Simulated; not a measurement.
# A computed series for K2Se: response to strain

The reference is K2Se in the anti-fluorite structure (space group Fm-3m, No. 225; a = 7.6097 Å).

Strains are applied to the cell and any free atomic positions relax.

Computed with PBEsol (plane waves to 420 eV, PAW, no spin-orbit coupling).

```json
[
 {"variant": "base", "electron mass": "0.31 mₑ (at Γ)", "volume per atom": "36.72 Å³", "pressure": "0.01 GPa", "band gap": "2.11 eV"},
 {"variant": "isotropic strain −3.00 %", "electron mass": "0.31 mₑ (at Γ)", "volume per atom": "33.51 Å³", "pressure": "1.96 GPa", "band gap": "2.30 eV"},
 {"variant": "isotropic strain −2.50 %", "electron mass": "0.31 mₑ (at Γ)", "volume per atom": "34.04 Å³", "pressure": "1.58 GPa", "band gap": "2.27 eV"},
 {"variant": "isotropic strain −2.00 %", "electron mass": "0.31 mₑ (at Γ)", "volume per atom": "34.56 Å³", "pressure": "1.22 GPa", "band gap": "2.24 eV"},
 {"variant": "isotropic strain −1.00 %", "electron mass": "0.31 mₑ (at Γ)", "volume per atom": "35.63 Å³", "pressure": "0.57 GPa", "band gap": "2.17 eV"},
 {"variant": "isotropic strain −0.50 %", "electron mass": "0.31 mₑ (at Γ)", "volume per atom": "36.17 Å³", "pressure": "0.28 GPa", "band gap": "2.14 eV"},
 {"variant": "isotropic strain +0.50 %", "electron mass": "0.31 mₑ (at Γ)", "volume per atom": "37.27 Å³", "pressure": "-0.24 GPa", "band gap": "2.08 eV"},
 {"variant": "isotropic strain +1.50 %", "electron mass": "0.32 mₑ (at Γ)", "volume per atom": "38.40 Å³", "pressure": "-0.70 GPa", "band gap": "2.02 eV"},
 {"variant": "isotropic strain +2.00 %", "electron mass": "0.32 mₑ (at Γ)", "volume per atom": "38.97 Å³", "pressure": "-0.90 GPa", "band gap": "1.99 eV"},
 {"variant": "isotropic strain +2.50 %", "electron mass": "0.32 mₑ (at Γ)", "volume per atom": "39.54 Å³", "pressure": "-1.09 GPa", "band gap": "1.96 eV"}
]
```

Masses are band curvatures over ±0.01 Å⁻¹ around the edge. Whether these cells are dynamically stable was not tested.

The program is a first-principles code.
